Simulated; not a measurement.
TeO2 (Pbca, No. 61)

Computed with HSE06 (PAW).

Numerical settings: plane-wave cutoff 460 eV, 4×4×2 k mesh (along the axes of the cell as run), Fermi–Dirac smearing 0.01 eV, scalar-relativistic PAW data made under PBE.

Cell (relaxed at this level):

```
CELL_PARAMETERS angstrom
      5.60748     0.00000     0.00000
      0.00000     5.60695     0.00000
      0.00000     0.00000    12.66793
ATOMIC_POSITIONS crystal
  Te 0.03177 0.38346 0.11227
  Te 0.96823 0.61654 0.88773
  Te 0.46823 0.61654 0.61227
  Te 0.53177 0.38346 0.38773
  Te 0.53177 0.11654 0.88773
  Te 0.46823 0.88346 0.11227
  Te 0.96823 0.88346 0.38773
  Te 0.03177 0.11654 0.61227
  O  0.63490 0.16624 0.02781
  O  0.36510 0.83376 0.97219
  O  0.86510 0.83376 0.52781
  O  0.13490 0.16624 0.47219
  O  0.13490 0.33376 0.97219
  O  0.86510 0.66624 0.02781
  O  0.36510 0.66624 0.47219
  O  0.63490 0.33376 0.52781
  O  0.22546 0.09313 0.15906
  O  0.77454 0.90687 0.84094
  O  0.27454 0.90687 0.65906
  O  0.72546 0.09313 0.34094
  O  0.72546 0.40687 0.84094
  O  0.27454 0.59313 0.15906
  O  0.77454 0.59313 0.34094
  O  0.22546 0.40687 0.65906
```

* **band gap**: 3.60 eV (on the SCF k mesh)

Note: the volume lies 8 % above that of the published cell.

Spin–orbit coupling is not included.
